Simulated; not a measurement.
Band gap of MgF2 (Pa-3, No. 205; start mp-1746; another space group than a measured phase of this formula) at several levels of theory

No measured value is used here.

### Question
Put these levels in order of the band gap that they give for MgF2 (Pa-3, No. 205; start mp-1746; another space group than a measured phase of this formula), smallest first: HSE06, LDA, PBEsol, r²SCAN.

### Answer
LDA (6.68 eV), PBEsol (6.82 eV), r²SCAN (7.95 eV), HSE06 (9.31 eV)

Computed values are for a static lattice.  Values are at the PBEsol cell. Cutoffs and k meshes differ between the levels. The program's density-functional and Hartree–Fock values are scalar-relativistic unless marked +SOC, with PAW data made under PBE.

A start named mp-… is a Materials Project structure, which can be a computed phase never made.
